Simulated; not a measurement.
# Response to strain in MoSi2

The reference is MoSi2 (space group I4/mmm, No. 139; a = 3.2168 Å, c = 7.8746 Å; relaxed with 0.1 eV smearing). Axes: x, y, z lie along a, b, c of the conventional cell.

Strains are applied to the cell and any free atomic positions relax.

Calculations: PBE (PAW; 420 eV plane waves; without spin-orbit coupling).

Candidates:
(a) tensor shear ε_xz = +0.86 %
(b) tensor shear ε_xz = +1.43 %
(c) tensor shear ε_xz = +0.29 %
(d) tensor shear ε_xz = +1.71 %

Notes on the quantities. energy relative to the base: free energy F.

Q: Order them by energy relative to the base, highest first.

A: (d) tensor shear ε_xz = +1.71 % (+9.6 meV/atom), (b) tensor shear ε_xz = +1.43 % (+6.7 meV/atom), (a) tensor shear ε_xz = +0.86 % (+2.4 meV/atom), (c) tensor shear ε_xz = +0.29 % (+0.3 meV/atom)

Stability against distortions was not tested. The final runs are not spin-polarised.
